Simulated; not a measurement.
We consider HgI2 (P4₂/nmc, No. 137, 24 atoms in the cell; start mp-568742), described by LDA (PAW).

Settings: plane-wave cutoff 500 eV, 6×6×4 k mesh (along the axes of the cell as run), gaussian smearing 0.02 eV, scalar-relativistic PAW data made under PBE.

Cell (relaxed at this level):

```cif
data_Hg8I16
_chemical_formula_sum 'Hg8 I16'
_space_group_name_H-M_alt 'P42/nmc :1'
_space_group_IT_number 137
_space_group_name_Hall 'P 4n 2n -1n'
_cell_length_a 8.65842
_cell_length_b 8.65842
_cell_length_c 11.91365
_cell_angle_alpha 90.000
_cell_angle_beta 90.000
_cell_angle_gamma 90.000
loop_
_space_group_symop_operation_xyz
  'x, y, z'
  '-y+1/2, x+1/2, z+1/2'
  '-x, -y, z'
  'y+1/2, -x+1/2, z+1/2'
  'x+1/2, -y+1/2, -z+1/2'
  '-y, -x, -z'
  '-x+1/2, y+1/2, -z+1/2'
  'y, x, -z'
  '-x+1/2, -y+1/2, -z+1/2'
  'y, -x, -z'
  'x+1/2, y+1/2, -z+1/2'
  '-y, x, -z'
  '-x, y, z'
  'y+1/2, x+1/2, z+1/2'
  'x, -y, z'
  '-y+1/2, -x+1/2, z+1/2'
loop_
_atom_site_label
_atom_site_type_symbol
_atom_site_symmetry_multiplicity
_atom_site_Wyckoff_symbol
_atom_site_fract_x
_atom_site_fract_y
_atom_site_fract_z
_atom_site_occupancy
Hg1 Hg 8 g 0.00000 0.25196 0.37107 1
I1 I 4 c 0.00000 0.00000 0.22708 1
I2 I 4 d 0.00000 0.50000 0.22311 1
I3 I 8 f 0.23302 0.23302 0.00000 1
```

### Question
Estimate the band gap that the calculation returns.

### Answer

- band gap: 1.08 eV (on the SCF k mesh)

Note: the relaxation could not lower the start's symmetry, so the cell can be a saddle point above a distorted one.

Spin–orbit coupling is not included; with these elements it can move the gap by several tenths of an eV or more.

Computed values are for the static lattice.

A start named mp-… is a Materials Project structure, which need not be a measured phase.
